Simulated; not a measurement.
Input and output of a self-consistent single point for NbFeF₆ (R3, 8 atoms in the cell) (unnamed code).

Method of the run: PBEsol, default PAW files made with PBE (plane waves; the unnamed code).

```
CELL_PARAMETERS angstrom
      2.74162     1.58288     4.76701
     -2.74162     1.58288     4.76701
      0.00000    -3.16576     4.76701
ATOMIC_POSITIONS crystal
  Nb 0.50350 0.50350 0.50350
  Fe 0.00000 0.00000 0.00000
  F  0.16740 0.34185 0.74395
  F  0.83260 0.65815 0.25605
  F  0.74395 0.16740 0.34185
  F  0.25605 0.83260 0.65815
  F  0.34185 0.74395 0.16740
  F  0.65815 0.25605 0.83260
```
Moments meant for the start (each program seeds them in its own way; μB, in the order of the atoms Nb Fe F F F F F F): 1.0 4.0 0.0 0.0 0.0 0.0 0.0 0.0.

Reference input (self-consistent single point, DFT, PBEsol, plane waves, default PAW files made with PBE): basis.ecutwfc = 30.9 Ry; kpoints.mp_grid.grid = 4 4 4; hamiltonian.xc = pbesol; hamiltonian.pseudopotentials = {kind: paw} (the program's default PAW files); magnetization.spin_polarized = true; scf.occupations.method = gaussian; scf.occupations.width = 0.0073 Ry. This run's input differs from it in these lines:

Unnamed-code input:
```diff
@@ -19,3 +19,3 @@
   mp_grid:
-    grid: [4, 4, 4]
+    grid: [7, 7, 7]
 hamiltonian:
@@ -28,4 +28,4 @@
   occupations:
-    method: gaussian
-    width: 0.0073 Ry
+    method: fermi_dirac
+    width: 0.0007 Ry
 output:
```

The program printed (abridged):

```
SCF iter   1: F=—  HF=-13757.799258 eV  |F-HF|=—  |Δ(HF+E_count)|=         —  Δρ=1.62e-1 (↑8.44e-2 ↓1.62e-1)  dr2=7.04e1  dr2_m=2.22e0  M=3.000 μB ∫|m|=3.000 μB  β_m=0.30  ethr=3.10e-3  ⟨swp⟩=6.2  Hψ=21414  notcnv=0
Mixer restart at iter 1: flushing history
all-band conjugate gradients solve this SCF's bands
preconditioner: auto → none
   [... lines left out ...]
SCF iter  17: F=—  HF=-13750.568318 eV  |F-HF|=—  |Δ(HF+E_count)|=   2.72e-9  Δρ=3.55e-6 (↑1.78e-6 ↓3.55e-6)  dr2=2.06e-8  dr2_m=3.29e-9  M=3.000 μB ∫|m|=4.753 μB  β_m=0.60  ethr=1.00e-10  ⟨swp⟩=2.0  Hψ=8955  notcnv=0  defer=433
SCF iter  18: F=-13750.568318 eV  HF=-13750.568318 eV  |F-HF|=2.84e-9  |Δ(HF+E_count)|=  8.22e-10  Δρ=1.82e-6 (↑5.30e-7 ↓1.82e-6)  dr2=3.90e-9  dr2_m=1.18e-9  M=3.000 μB ∫|m|=4.753 μB  ethr=2.90e-11  ⟨swp⟩=10.1  Hψ=22397  notcnv=0
SCF 1 converged in 18 iterations: F = -13750.568318 eV  dr2 = 3.90e-9
WARN: the starting moments were not kept: 1 of 2 ended reversed and 1 kept their direction, counting a site from 0.1 μB …
Magnetization: 3.0000 μB (37.0000 up, 34.0000 down)
   [... lines left out ...]
Absolute magnetization: 4.7537 μB (∫|ρ↑−ρ↓|, with the PAW one-centre terms)
Free energy (F): -13750.568318 eV
Fermi energy:    5.643104 eV
   [... lines left out ...]
  atom   8  F      0.06923855     0.20405983    -0.04459079
--- Stress (GPa, compression-positive) ---
       -5.077771      -0.000000      -0.000000
        0.000000      -5.077771       0.000000
       -0.000000       0.000000      -5.839751
  P = ⅓ Tr σ = -5.3318 GPa (-53.318 kbar)
  The stress holds the Pulay correction. Without it, at fixed plane waves, as pw.x and ABINIT print it: P = -5.9432 GPa
```

The run converged in 18 iterations. Against the reference run the free energy goes up by 3.3 meV/atom, the pressure moves little (-5.34 to -5.33 GPa), the largest force moves little (1.339 to 1.333 eV/Å) and the net moment stays at 3.0 μB per cell.

The starting cell comes from a database of computed structures (which also holds hypothetical and non-ambient phases and stackings), without a prior relaxation at this level. Its lattice was rescaled by up to half a per cent. One atom was moved a little off its site on purpose. The magnetic order is the one reached from the typed start; others were not searched systematically. The program warned that a starting moment was not kept. With a pressure of about -5 GPa the cell is away from its equilibrium volume at this level. Forces in this geometry exceed 1 eV/Å. The unnamed code's pressure includes its estimate of the finite-basis (Pulay) stress. Without the estimate this run gives -5.94 GPa.

Cost on one core of a shared machine: roughly 2 min.
